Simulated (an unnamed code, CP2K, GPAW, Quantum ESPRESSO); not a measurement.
**One structure in several programs: CsCd₄As₃ (P4/mmm, 8 atoms in the cell)**

Self-consistent single point.

```
CsCd4As3
1.0
    4.54215     0.00000     0.00000
    0.00000     4.54215     0.00000
    0.00000     0.00000    10.94794
Cs Cd As
1 4 3
Cartesian
  0.00000   0.00000   5.47397
  2.27108   0.00000   9.18313
  2.27108   0.00000   1.76481
  0.00000   2.27108   9.18313
  0.00000   2.27108   1.76481
  2.27108   2.27108   7.69761
  2.27108   2.27108   3.25033
  0.00000   0.00000   0.00000
```

All programs got the same cell, k-point mesh and kind of occupations (in the unnamed code's words: kpoints.mp_grid.grid = 3 3 2; scf.occupations.method = fermi_dirac; scf.occupations.width = 0.02 eV); potentials, basis and cutoffs are each program's usual ones.

| code | model | pressure (GPa) | largest force (eV/Å) | k-points | cutoff |
|---|---|---|---|---|---|
| CP2K | LDA (Pade form), GPW, DZVP-MOLOPT-SR-GTH basis, GTH-PADE potentials (GTH_POTENTIALS) | -2.41 | 0.080 | 10 | grid 500 Ry |
| Quantum ESPRESSO | LDA (PZ), GBRV 1.5 ultrasoft (LDA) pseudopotentials | -2.95 | 0.131 | 6 | 40 Ry |
| GPAW | LDA (Perdew-Wang 92), GPAW PAW datasets LDA (gpaw-data 1.0.1) | -3.18 | 0.228 | 6 | 550 eV |
| unnamed code | LDA (PW92), PAW files made with PBE | -3.06 | 0.211 | 6 | default |

Size of the force on each atom (eV/Å):

| code | Cs1 | Cd2 | Cd3 | Cd4 | Cd5 | As6 | As7 | As8 |
|---|---|---|---|---|---|---|---|---|
| CP2K | 0.000 | 0.052 | 0.052 | 0.052 | 0.052 | 0.080 | 0.080 | 0.000 |
| Quantum ESPRESSO | 0.000 | 0.045 | 0.045 | 0.045 | 0.045 | 0.131 | 0.131 | 0.000 |
| GPAW | 0.000 | 0.032 | 0.032 | 0.032 | 0.032 | 0.228 | 0.228 | 0.000 |
| unnamed code | 0.000 | 0.031 | 0.031 | 0.031 | 0.031 | 0.211 | 0.211 | 0.000 |

No clean gap comes from CP2K, Quantum ESPRESSO, GPAW and the unnamed code: levels at the Fermi energy touch, overlap or are partly filled at this smearing.

The spread over the programs that give each value: pressure within 0.77 GPa; largest force within 0.148 eV/Å.

The starting cell comes from a database of computed structures (which also holds hypothetical and non-ambient phases and stackings), without a prior relaxation at this level. On the unnamed code's run: In the base run, with a pressure of about -3 GPa the cell is away from its equilibrium volume at this level. The run gives no clean gap (levels at the Fermi energy touch, overlap or are partly filled at this smearing), which alone does not show that the compound is a metal. Without a gap this mesh is coarse (it stands for a supercell whose shortest vector is 14 Å).

### Question
Why do the programs differ, and what cannot be compared?

### Answer
Differences of this kind can come from the potentials, where these differ, and from what each basis and cutoff leave unconverged. The valence holds different numbers of electrons (CP2K 72, Quantum ESPRESSO 72, GPAW 72, the unnamed code 134). The zero of total energies and Fermi levels follows the potentials and each program's conventions, so they are not compared here. CP2K uses small atom-centred bases, whose incompleteness enters pressures, forces and empty levels differently from a plane-wave cutoff. The unnamed code's pressure is given at a fixed set of plane waves, as the other plane-wave codes print theirs. The same LDA comes in different parametrisations, which differ slightly. The programs reduce the same mesh by symmetry to different extents, which changes the work and not the result.

Left out of this page: ABINIT (with a known weakness of the program); FLEUR (not drawn, or without a comparable value).

Keys are those of the unnamed code.
